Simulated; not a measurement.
CdGa2Te4: response to strain

Start from CdGa2Te4 (space group I-4, No. 82; a = 6.105 Å, c = 11.788 Å). Axes: x, y, z lie along a, b, c of the conventional cell.

Strains are applied to the cell and any free atomic positions relax.

Computed with PBEsol, no spin-orbit coupling.

```csv
variant,electron mass,band gap,volume per atom,largest internal atomic displacement
base,"0.19 mₑ along c, 0.091 mₑ across (at Γ)",1.13 eV,31.38 Å³,–
uniaxial strain ε_zz = +0.75 %,"0.18 mₑ along z, 0.092 mₑ across (at Γ)",1.10 eV,31.62 Å³,–
uniaxial strain ε_zz = +1.50 %,"0.17 mₑ along z, 0.092 mₑ across (at Γ)",1.08 eV,31.85 Å³,0.014 Å
uniaxial strain ε_zz = +2.25 %,"0.16 mₑ along z, 0.092 mₑ across (at Γ)",1.06 eV,32.09 Å³,0.022 Å
uniaxial strain ε_zz = +3.00 %,"0.15 mₑ along z, 0.092 mₑ across (at Γ)",1.03 eV,32.32 Å³,0.029 Å
```

With Te present, leaving out spin-orbit coupling can change the band edges. Masses are band curvatures over ±0.01 Å⁻¹ around the edge. No phonon test of stability was made.
